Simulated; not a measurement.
Take ZrN in the rock salt structure (space group Fm-3m, No. 225; a = 4.586 Å; relaxed with 0.1 eV smearing) as the base. Axes: x, y, z lie along the cube axes.

Level of theory: plane-wave PAW DFT at the r2SCAN level (unnamed code 500 eV), no spin-orbit coupling.

It is then changed as follows: uniaxial strain ε_zz = +5.96 %, all other strain components held at zero; the atoms relax in the strained cell.

Predict the stress tensor and what it implies for the stiffness.

Stress of the strained cell less that of the base (GPa, compression positive):
```
   -6.1     0.0     0.0
    0.0    -6.1     0.0
    0.0     0.0   -23.2
```

Then −Δσ_ii/ε with ε = 0.0596 gives secant stiffness values (nonlinear terms included at this strain): C33 ≈ 390 GPa, C13 ≈ 102 GPa and C23 ≈ 102 GPa.

As a check, the harmonic strain energy −½ V₀ Δσ:ε is 52 meV/atom; the computed energy rise is 59 meV/atom.

Whether these cells are dynamically stable was not tested. The final runs are not spin-polarised.
